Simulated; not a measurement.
Structure of amorphous Ge30S30 (periodic cell):

```
CELL_PARAMETERS angstrom
     12.15724    -0.05447     0.12590
     -0.05447    11.64720    -0.62307
      0.12590    -0.62307    10.78538
ATOMIC_POSITIONS crystal
  Ge 0.33459 0.97549 0.70251
  Ge 0.22226 0.87534 0.30090
  Ge 0.72723 0.04234 0.00285
  Ge 0.52696 0.06889 0.74472
  Ge 0.35481 0.75281 0.67850
  Ge 0.79688 0.71072 0.89932
  Ge 0.78835 0.95182 0.53797
  Ge 0.14823 0.46322 0.22683
  Ge 0.10222 0.91738 0.67655
  Ge 0.03686 0.16903 0.08740
  Ge 0.01051 0.34441 0.47399
  Ge 0.38966 0.20316 0.87466
  Ge 0.60255 0.68125 0.15027
  Ge 0.65593 0.27020 0.31504
  Ge 0.40720 0.44410 0.35586
  Ge 0.96465 0.89504 0.18526
  Ge 0.94886 0.17331 0.71839
  Ge 0.51396 0.47243 0.74211
  Ge 0.51526 0.86301 0.81850
  Ge 0.48611 0.24223 0.08872
  Ge 0.28933 0.44908 0.74585
  Ge 0.14294 0.17444 0.49364
  Ge 0.66924 0.67433 0.51007
  Ge 0.49672 0.90459 0.49287
  Ge 0.24622 0.66933 0.48226
  Ge 0.92557 0.73186 0.43853
  Ge 0.82099 0.43086 0.79575
  Ge 0.98752 0.60596 0.06001
  Ge 0.33924 0.17230 0.39302
  Ge 0.39403 0.57235 0.99280
  S  0.56206 0.62133 0.88813
  S  0.12106 0.47958 0.01039
  S  0.31636 0.25625 0.21113
  S  0.90212 0.98582 0.73190
  S  0.87448 0.07172 0.15176
  S  0.07035 0.71544 0.59083
  S  0.61203 0.06921 0.54571
  S  0.88271 0.26738 0.89294
  S  0.81567 0.56499 0.46656
  S  0.86894 0.21974 0.54597
  S  0.13575 0.19619 0.71027
  S  0.48448 0.28868 0.46136
  S  0.27510 0.64958 0.82912
  S  0.41286 0.71511 0.15831
  S  0.25467 0.47199 0.53020
  S  0.64096 0.79548 0.36097
  S  0.70014 0.84221 0.04960
  S  0.58403 0.39882 0.17727
  S  0.69349 0.81515 0.66881
  S  0.39294 0.98795 0.32453
  S  0.33832 0.01483 0.91802
  S  0.13635 0.99345 0.16126
  S  0.04015 0.64590 0.26340
  S  0.81476 0.54161 0.02514
  S  0.59055 0.10473 0.17399
  S  0.09906 0.97798 0.46787
  S  0.98968 0.77454 0.97412
  S  0.64526 0.34317 0.76531
  S  0.99579 0.32774 0.24992
  S  0.51891 0.57245 0.55123
```

Methods: PBE, scalar-relativistic without spin-orbit coupling; r2SCAN, scalar-relativistic without spin-orbit coupling. Neutral PBE cell, which sets geometry, pressure and energy: sampling: a 2×2×2 Γ-centred mesh; Fermi-Dirac width 0.05 eV; no spin polarisation.

It comes from a melt-quench run on a machine-learned potential (CHGNet), relaxed afterwards by DFT. The hot cell started wider than the set density and was brought back towards it in steps. It is the lowest in DFT energy of 4 quenches. It is a model cell: composition and starting density were chosen by hand, and all elements were melted together. No dispersion term was used. Its density started from a set value of 3.43 and ended at 3.43 g/cm³. The simulated quench (nominally 43 K/ps over its main leg) is rapid and tends to freeze in more defects than a deposited or slowly cooled glass has. Values belong to this one cell and scatter from quench to quench. The volume was held where the preparation left it and the shape relaxed.

Q: Give the pressure, the energy against reference phases and the spacing of the highest filled and lowest empty levels.

A: 
| Quantity | Value |
|---|---|
| Pressure on a 2×2×2 Γ-centred mesh | 0.37 GPa |
| Largest force and stress component on that mesh (the relaxation ran on one k-point at (1/4, 1/4, 1/4)) | 0.06 eV/Å and 0.4 GPa |
| Energy relative to orthorhombic GeS (lowest mix at this level among the phases computed, not always the ambient ones) | 118 meV/atom |
| Gap on a 2×2×2 Γ-centred mesh (PBE) | 0.88 eV |
| Gap at the zone centre (PBE) | 1.01 eV |
| Gap at the zone centre (r2SCAN) | 1.13 eV |
| Distance between the nearest levels spread over more than a fifth of the atoms or a third of the atoms of their main element (six at least) (PBE, zone centre) | 1.01 eV |

Q: At PBE and the zone centre, how localised are the states just below and above the Fermi level (participation number: the atoms over which a state spreads)?

A: The highest filled state is spread over 23.0 atoms' worth, largest on Ge1, with weights by element (charge in smoothed Voronoi cells) Ge 0.57, S 0.43. The lowest empty state is spread over 16.4 atoms' worth, largest on Ge5, with weights by element (charge in smoothed Voronoi cells) Ge 0.68, S 0.32.

Bonds are counted up to Ge-Ge 2.82 Å, Ge-S 2.74 Å, S-S 2.39 Å.
